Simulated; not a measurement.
# (ZnSe)3/(ZnTe)5 zinc blende (001) superlattice on ZnSe

A (001) superlattice of 3 double layers of ZnSe and 5 of ZnTe (both in the zinc blende type), in-plane lattice that of ZnSe; the cell holds Zn8Se3Te5.

Method: PBE (plane waves to 420 eV, PAW). Scalar-relativistic, without spin–orbit coupling; with elements this heavy it can move edges by tenths of an eV. Its k-point mesh 6×6×1, Fermi–Dirac width 0.01 eV.

```
Item                                                                                    Result
-----------------------------------------------------------------------  ---------------------
period                                                                                 25.20 Å
in-plane lattice vector                                                                4.054 Å
strain of bulk ZnTe held on this lattice, in plane and along the normal  -7.23 %, then +7.44 %
PBE gap of the superlattice over the mesh and listed points off it                     0.78 eV
```

```
CELL_PARAMETERS angstrom
      4.05397     0.00000     0.00000
      0.00000     4.05397     0.00000
      0.00000     0.00000    25.19646
ATOMIC_POSITIONS crystal
  Zn 0.00000 0.00000 0.00250
  Se 0.50000 0.00000 0.05954
  Zn 0.50000 0.50000 0.11652
  Se 0.00000 0.50000 0.17338
  Zn 0.00000 0.00000 0.23024
  Se 0.50000 0.00000 0.28721
  Zn 0.50000 0.50000 0.34425
  Te 0.00000 0.50000 0.41016
  Zn 0.00000 0.00000 0.47585
  Te 0.50000 0.00000 0.54169
  Zn 0.50000 0.50000 0.60753
  Te 0.00000 0.50000 0.67338
  Zn 0.00000 0.00000 0.73923
  Te 0.50000 0.00000 0.80507
  Zn 0.50000 0.50000 0.87091
  Te 0.00000 0.50000 0.93660
```
